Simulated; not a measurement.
Si (diamond structure), cut as (111) film, 8 layers, monohydride; geometry relaxed with PBE. The relaxation kept the symmetry of its start, so a lower minimum of less symmetry isn't excluded. The in-plane lattice is held at the bulk value. With PBE the gap on the k-mesh of the run is 1.01 eV. k-points: Γ-centred 8×8×1 mesh; occupations: Fermi-Dirac, 0.020 eV; spin polarisation not allowed. No spin-orbit coupling.

Problem. What gap does HSE06 give on the same geometry and mesh?

Solution. 1.59 eV, wider by 0.59 eV.
